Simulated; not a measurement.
The parent structure is BN in the zinc blende structure (space group F-43m, No. 216).

```
BN
1.0
    0.00000     1.80285     1.80285
    1.80285     0.00000     1.80285
    1.80285     1.80285     0.00000
N B
1 1
Direct
  0.75000   0.75000   0.75000
  0.00000   0.00000   0.00000
```

The other end (x = 1) is AlN in the zinc blende structure (space group F-43m, No. 216): 10.49 Å³/atom, gap 3.19 eV; this end may not be an ambient phase.

Calculations: PBEsol (plane waves to 420 eV, PAW, spin-orbit coupling left out).

Before the change:

| Item | Result |
|---|---|
| Valence-band top at Γ | 0.00, 0.00, 0.00 eV |

Now apply this change: a fraction x = 0.25 of the B sites is given to Al, ordered in a cell of 8 atoms (starting symmetry P-4m2) and fully relaxed.

Starting cell:

```xyz
8
Lattice="0.0000 -1.9144 -1.9144 0.0000 -1.9144 1.9144 -7.6577 0.0000 0.0000" Properties=species:S:1:pos:R:3 pbc="T T T"
N     -4.7861    -0.9572    -0.9572
N     -2.8717    -2.8717    -0.9572
N     -0.9572    -0.9572    -0.9572
N     -6.7005    -2.8717    -0.9572
B      0.0000     0.0000     0.0000
Al    -5.7433    -1.9144     0.0000
B     -3.8289    -1.9144     1.9144
B     -1.9144    -1.9144     0.0000
```

What happens to the mean first-shell distances, valence-band top at Γ, gap character and mixing energy?

The mean first-shell distances is B–N 1.597 Å (end compound 1.561 Å), Al–N 1.821 Å (end compound 1.896 Å); the valence-band top at Γ (three highest levels, from the VBM) changes from 0.00, 0.00, 0.00 eV to 0.00, 0.00, -0.30 eV; the gap character (in this cell's own zone, which can be folded) is indirect, Γ → M; the mixing energy comes out as +0.229 eV/atom.

These are small ordered cells, not random alloys; other orderings at the same x differ. Whether these cells are dynamically stable was not tested. This is not the structure that AlN has at room temperature and ambient pressure. Labels are those of the standard path for the cell's own space group.

The program is a code for electronic structure.
